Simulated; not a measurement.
## A computed series for Os: response to strain

The parent structure is Os in the hcp (Mg type) structure (space group P6_3/mmc, No. 194; relaxed with 0.1 eV smearing).

```
CELL_PARAMETERS angstrom
      2.75433     0.00000     0.00000
     -1.37717     2.38532     0.00000
      0.00000     0.00000     4.34739
ATOMIC_POSITIONS crystal
  Os 0.66667 0.33333 0.75000
  Os 0.33333 0.66667 0.25000
```

Strains are applied to the cell and any free atomic positions relax.

The values are results of PBE (plane waves to 420 eV, PAW, no spin-orbit coupling), not measurements.

Candidates:
(a) isotropic strain +2.00 %
(b) isotropic strain +1.00 %
(c) isotropic strain +0.50 %

Notes on the quantities. energy relative to the base: free energy F.

Q: Order them by energy relative to the base, highest first.

A: (a) isotropic strain +2.00 % (+59 meV/atom), (b) isotropic strain +1.00 % (+15 meV/atom), (c) isotropic strain +0.50 % (+3.9 meV/atom)

Whether these cells are dynamically stable was not tested. The final runs are not spin-polarised.

The program is a quantum-chemistry and plane-wave code.
